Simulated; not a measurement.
Step 5 of the relaxation of C interstitial in NiAl (Pm-3m), charge 0: positions (Å) and forces (eV/Å). The numbers are results of PBE, PAW (plane waves to 420 eV), not measurements. 4×4×4 shifted k-points, no spin polarisation. The relaxation began from host sites. No random moves were made, so the site's symmetry is held. Other starts of this defect can end lower.

```
55
Lattice="8.6790 0.0000 0.0000 0.0000 8.6790 0.0000 0.0000 0.0000 8.6790" Properties=species:S:1:pos:R:3:forces:R:3 pbc="T T T"
Al     1.7971     1.4842     1.4465   -0.0318   -0.0669    0.0000
Ni     0.0000     0.0412    -0.2657    0.0000   -0.0982    0.1526
Al     1.5204     1.4662     4.3838   -0.0007   -0.0004    0.0058
Ni     0.0000     0.0412     3.1587    0.0000   -0.0982   -0.1526
Al     1.5204     1.4662     7.1881   -0.0007   -0.0004   -0.0058
Ni     0.0000     0.0204     5.7860    0.0000    0.0107    0.0000
Al     1.4305     4.3213     1.4465    0.0093   -0.0012    0.0000
Ni     0.0000     2.7174     0.0934    0.0000   -0.0904    0.0079
Al     1.3994     4.3108     4.2950    0.0302    0.0143    0.0207
Ni     0.0000     2.7174     2.7996    0.0000   -0.0904   -0.0079
Al     1.3994     4.3108     7.2770    0.0302    0.0143   -0.0207
Ni     0.0000     2.8773     5.7860    0.0000   -0.0020    0.0000
Al     1.4279     7.3306     1.4465    0.0191   -0.0286    0.0000
Ni     0.0000     5.8357     0.0555    0.0000    0.0469   -0.0308
Al     1.4480     7.2075     4.3621    0.0078    0.0016    0.0066
Ni     0.0000     5.8357     2.8375    0.0000    0.0469    0.0308
Al     1.4480     7.2075     7.2099    0.0078    0.0016   -0.0066
Ni     0.0000     5.7251     5.7860    0.0000   -0.0182    0.0000
Al     4.3395     1.4258     1.4465    0.0000    0.0139    0.0000
Ni     2.9658    -0.0590    -0.0640   -0.0128    0.0107    0.0124
Al     4.3395     1.4593     4.3671    0.0000    0.0012   -0.0032
Ni     2.9658    -0.0590     2.9569   -0.0128    0.0107   -0.0124
Al     4.3395     1.4593     7.2048    0.0000    0.0012    0.0032
Ni     2.9382    -0.0431     5.7860   -0.0088   -0.0105    0.0000
Al     4.3395     4.3761     1.4465    0.0000   -0.0121    0.0000
Ni     2.9540     2.9469    -0.0449    0.0018    0.0038    0.0070
Al     4.3395     4.3913     4.3468    0.0000   -0.0164    0.0013
Ni     2.9540     2.9469     2.9379    0.0018    0.0038   -0.0070
Al     4.3395     4.3913     7.2251    0.0000   -0.0164   -0.0013
Ni     2.9036     2.9598     5.7860   -0.0056    0.0043    0.0000
Al     4.3395     7.2127     1.4465    0.0000   -0.0064    0.0000
Ni     2.8514     5.7927     0.0178    0.0016   -0.0142   -0.0137
Al     4.3395     7.1614     4.3629    0.0000    0.0086    0.0007
Ni     2.8514     5.7927     2.8752    0.0016   -0.0142    0.0137
Al     4.3395     7.1614     7.2090    0.0000    0.0086   -0.0007
Ni     2.8377     5.7492     5.7860   -0.0106    0.0033    0.0000
Al     6.8819     1.4842     1.4465    0.0318   -0.0669    0.0000
Ni     5.7132    -0.0590    -0.0640    0.0128    0.0107    0.0124
Al     7.1586     1.4662     4.3838    0.0007   -0.0004    0.0058
Ni     5.7132    -0.0590     2.9569    0.0128    0.0107   -0.0124
Al     7.1586     1.4662     7.1881    0.0007   -0.0004   -0.0058
Ni     5.7408    -0.0431     5.7860    0.0088   -0.0105    0.0000
Al     7.2484     4.3213     1.4465   -0.0093   -0.0012    0.0000
Ni     5.7250     2.9469    -0.0449   -0.0018    0.0038    0.0070
Al     7.2796     4.3108     4.2950   -0.0302    0.0143    0.0207
Ni     5.7250     2.9469     2.9379   -0.0018    0.0038   -0.0070
Al     7.2796     4.3108     7.2770   -0.0302    0.0143   -0.0207
Ni     5.7754     2.9598     5.7860    0.0056    0.0043    0.0000
Al     7.2511     7.3306     1.4465   -0.0191   -0.0286    0.0000
Ni     5.8275     5.7927     0.0178   -0.0016   -0.0142   -0.0137
Al     7.2310     7.2075     4.3621   -0.0078    0.0016    0.0066
Ni     5.8275     5.7927     2.8752   -0.0016   -0.0142    0.0137
Al     7.2310     7.2075     7.2099   -0.0078    0.0016   -0.0066
Ni     5.8413     5.7492     5.7860    0.0106    0.0033    0.0000
C      0.0000     0.8983     1.4465    0.0000    0.4469    0.0000
```

The cell's energy here lies 0.24 eV above the relaxed end, reached after 10 steps.
